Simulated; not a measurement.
# AlN: band gap against strain

AlN (wurtzite, P6_3mc, 10.645 Å³/atom at rest, c along z) under an equal strain ε in the (0001) plane with the normal axis free, as in a coherent film. PBE in a plane-wave DFT program (PAW, default set), 420 eV, 12×12×7 Γ-centred mesh, Fermi-Dirac smearing 0.05 eV; ions are relaxed within the symmetry of each cell. Gaps are the smallest over the k-mesh and a band path, without spin-orbit coupling; in all rows the valence edge lies at Γ and the conduction edge at Γ.

Here s stands for strain and Eg for gap.

| strain (%) | gap (eV) |
|---|---|
| -3.00 | ? |
| -1.80 | 4.356 |
| -1.20 | 4.274 |
| -0.60 | 4.154 |
| 0.00 | 4.034 |

Question: Fit Eg against s with a straight line, and predict the withheld value at s = -3.00.

Answer: Means: s -0.90000, Eg 4.2045. About the means, the sum of products is -0.32580 and the sum of squares of s is 1.8000; the slope is their ratio. Least squares gives Eg = 4.0416 - 0.18100·s. Residuals (row less fit): -0.0114, 0.0152, 0.0038, -0.0076; standard error 0.0147 (degrees of freedom: 2). Over these rows the gap moves by -18 ± 1 eV per unit strain. At the withheld row, Eg = 4.0416 - 0.18100 × (-3.0) = 4.5846 eV. The calculation gives 4.410 eV, 0.1746 eV below the prediction (46.4 % of the range of Eg in the table). The row lies outside the fitted rows, so this is an extrapolation. From the scatter of the fitted rows alone, a prediction at this place has a standard error of 0.0283 eV, so the miss is 6.2 times that.

The gap rises by equal steps from 0.00 to -1.20 %, then clearly more slowly. This fits a crossing of valence bands at Γ, not a smooth curve: at rest the valence top of wurtzite AlN is the singlet of N p states along c, and in-plane compression lifts the doublet of in-plane p states above it. A line fitted mostly to rows before the crossing therefore predicts too wide a gap beyond it. Rows are the converged runs of the series near zero and its far end.
